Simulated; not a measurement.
```
CELL_PARAMETERS angstrom
      2.73769     0.00000     0.00000
     -1.36884     2.37091     0.00000
      0.00000     0.00000    17.88997
ATOMIC_POSITIONS crystal
  Ir 0.00000 0.00000 0.00065
  Ir 0.33333 0.66667 0.12537
  Ir 0.66667 0.33333 0.24996
  Ir 0.00000 0.00000 0.37504
  Ir 0.33333 0.66667 0.49996
  Ir 0.66667 0.33333 0.62504
  Ir 0.00000 0.00000 0.74963
  Ir 0.33333 0.66667 0.87435
```

Method: PBE (plane waves to 420 eV, PAW). Scalar-relativistic, without spin–orbit coupling. Its k-point mesh 27×27×6, Fermi–Dirac width 0.1 eV.

This stack holds a planar fault. Which, and at what energy?

1 × intrinsic fault in 3C of Ir, layers hcccccch; about 360 mJ/m² each.
